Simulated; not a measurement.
Starting structure for the (100) surface of silicon (2x1 dimers with OH on every atom; a constructed slab, bottom: monofluoride dimers).

```
CELL_PARAMETERS angstrom
      7.73575     0.00000     0.00000
      0.00000     3.86787     0.00000
      0.00000     0.00000    32.50000
ATOMIC_POSITIONS crystal
  Si 0.34358 0.00000 0.34481
  Si 0.65642 0.00000 0.34481
  Si 0.25000 0.50000 0.38689
  Si 0.75000 0.50000 0.38689
  Si 0.00000 0.50000 0.42896
  Si 0.50000 0.50000 0.42896
  Si 0.00000 0.00000 0.47104
  Si 0.50000 0.00000 0.47104
  Si 0.25000 0.00000 0.51312
  Si 0.75000 0.00000 0.51312
  Si 0.25000 0.50000 0.55519
  Si 0.75000 0.50000 0.55519
  Si 0.00000 0.50000 0.59727
  Si 0.50000 0.50000 0.59727
  Si 0.10077 0.00000 0.63473
  Si 0.39923 0.00000 0.63473
  F  0.27184 0.00000 0.29602
  F  0.72816 0.00000 0.29602
  O  0.02518 0.00000 0.68614
  H  0.12601 0.00000 0.70398
  O  0.47482 0.00000 0.68614
  H  0.57565 0.00000 0.70398
```

Level of theory: PBE (plane waves to 420 eV, PAW).

Slab: 22 atoms, H2F2O2Si16, 13.3 Å thick at the start with caps and adatoms (thin: gaps and levels are the slab's own); k 3x6x1, smearing 0.025 eV, dipole-corrected; 4 atoms held, the rest relaxed; start symmetry kept, larger cells not searched; no spin, no spin-orbit, no U. Held atoms (counted from 1): 3, 4, 5, 6.

Which atoms move most when this structure relaxes, how far, and what energy is gained?

the energy falls by 1.04 eV; the two H atoms of the OH groups end 0.4 Å apart in height, while the Si dimer under them stays nearly level. Moves over a fifth of the largest (Å, atoms counted from 1):

```
atom     Δx    Δy     Δz
----  -----  ----  -----
H22    0.00  0.00  -0.37
F17    0.03  0.00   0.24
F18   -0.03  0.00   0.23
Si1   -0.02  0.00   0.19
Si2    0.03  0.00   0.18
O21   -0.16  0.00  -0.04
Si11  -0.01  0.00  -0.11
H20   -0.11  0.00   0.01
Si12   0.00  0.00   0.10
Si14  -0.09  0.00   0.00
Si9    0.00  0.00  -0.08
Si13   0.08  0.00   0.01
O19   -0.04  0.00  -0.07
```

Path of the relaxation:

```csv
step,E − E_final (eV),largest force component (eV/Å)
1,1.038,3.061
2,0.268,1.450
4,0.021,0.987
5,0.011,0.669
6,0.001,0.051
7,0.001,0.050
9,0.000,0.033
10,0.000,0.007
```
